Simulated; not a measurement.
```xyz
48
Lattice="10.1979 -0.0034 -1.7357 -0.0031 10.4447 0.0024 0.0002 0.0013 5.3625" Properties=species:S:1:pos:R:3 pbc="T T T"
Zr     1.4007     2.3859     3.5679
Hf     1.4028     7.6126     3.5632
Hf     6.5107     2.3838     2.6930
Hf     6.5066     7.6075     2.6920
Zr     3.6969     2.8360     0.9280
Hf     3.6918     8.0540     0.9350
Hf     8.7848     2.8348     0.0670
Hf     8.7859     8.0557     0.0705
Zr     3.6972     4.9977     3.6081
Zr     3.6936    10.2133     3.6136
Hf     8.7900     4.9983     2.7494
Hf     8.7852    10.2149     2.7496
Zr     1.4004     0.2242     0.8877
Zr     1.4010     5.4533     0.8846
Hf     6.5055     0.2202     0.0107
Hf     6.5072     5.4483     0.0129
O      0.3276     0.8969     4.4899
O      0.3319     6.1265     4.4889
O      5.4441     0.9007     3.6361
O      5.4481     6.1244     3.6337
O      4.7700     4.3250     0.0059
O      4.7627     9.5401     0.0093
O      9.8514     4.3178    -0.8760
O      9.8444     9.5388    -0.8712
O      4.7705     3.5046     2.6890
O      4.7635     8.7252     2.6808
O      9.8506     3.5155     1.8050
O      9.8553     8.7349     1.8117
O      0.3271     1.7173     1.8068
O      0.3311     6.9414     1.8175
O      5.4449     1.7030     0.9551
O      5.4372     6.9283     0.9508
O      2.2989     3.8836     4.8418
O      2.2931     9.0935     4.8468
O      7.3894     3.8787     3.9794
O      7.3824     9.0995     3.9801
O      2.7987     1.3383    -0.3460
O      2.8015     6.5731    -0.3486
O      7.9062     1.3398    -1.2194
O      7.9100     6.5637    -1.2176
O      2.7971     1.2650     2.3351
O      2.8037     6.5044     2.3337
O      7.9081     1.2657     1.4612
O      7.9032     6.4897     1.4633
O      2.3005     3.9569     2.1607
O      2.2909     9.1622     2.1645
O      7.3874     3.9528     1.2988
O      7.3892     9.1735     1.2992
```

The mixing enthalpy is taken against the end members in the monoclinic (baddeleyite) type, relaxed in the same cell and mesh.

Computed with PBE (plane waves to 420 eV, PAW). Spin–orbit coupling is left out; PBE gaps are too small against experiment. Its k-point mesh 2×2×4, Fermi–Dirac width 0.01 eV.

### Question
Give the composition and order of this alloy cell, and its volume, bond lengths, mixing enthalpy and gap.

### Answer
A 48-atom cell of (Hf,Zr)O2 started in the monoclinic (baddeleyite) structure, site fractions Hf 0.625, Zr 0.375, short-range order +0.47 among the nearest mixed sites of the first mixed sublattice (0 is random, a negative value favours unlike neighbours), space group P-1 at the end.
```
Property                                                                                               Result
----------------------------------------------------------  -------------------------------------------------
volume per atom                                                                                      11.90 Å³
Hf–O bonds (within 1.22 times the sum of covalent radii)         2.164 Å on average, from 2.051 to 2.279 (70)
O–Zr bonds (within 1.22 times the sum of covalent radii)         2.172 Å on average, from 2.054 to 2.294 (42)
mixing enthalpy per site of the mixed sublattice                                                        1 meV
departure of the mean lattice parameter from Vegard's line  under 0.15 %, inside the noise of the relaxations
PBE gap over the mesh and listed points off it                                                        3.84 eV
```
